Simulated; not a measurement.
A structure of (Si)5/(Ge)1 zinc blende (001) superlattice on Si off equilibrium:

```
CELL_PARAMETERS angstrom
      3.86904     0.00000     0.00000
      0.00000     3.86904     0.00000
      0.00000     0.00000    16.64843
ATOMIC_POSITIONS crystal
  Si 0.00000 0.00000 0.00000
  Si 0.50000 0.00000 0.08210
  Si 0.50000 0.50000 0.16420
  Si 0.00000 0.50000 0.24630
  Si 0.00000 0.00000 0.32840
  Si 0.50000 0.00000 0.41050
  Si 0.50000 0.50000 0.49260
  Si 0.00000 0.50000 0.57470
  Si 0.00000 0.00000 0.65680
  Si 0.50000 0.00000 0.73890
  Ge 0.50000 0.50000 0.82470
  Ge 0.00000 0.50000 0.91420
```

Computed with PBE (plane waves to 420 eV, PAW). Scalar-relativistic, without spin–orbit coupling. Its k-point mesh 8×8×2, Fermi–Dirac width 0.01 eV.

What forces act on the atoms (eV/Å, in the order given), and what is the pressure?


```
atom     Fx     Fy      Fz
----  -----  -----  ------
Si1   0.000  0.000  -0.022
Si2   0.000  0.000  -0.053
Si3   0.000  0.000   0.005
Si4   0.000  0.000   0.002
Si5   0.000  0.000   0.001
Si6   0.000  0.000  -0.001
Si7   0.000  0.000  -0.002
Si8   0.000  0.000  -0.005
Si9   0.000  0.000   0.053
Si10  0.000  0.000   0.022
Ge11  0.000  0.000  -0.079
Ge12  0.000  0.000   0.079
```

Pressure: 0.73 GPa.
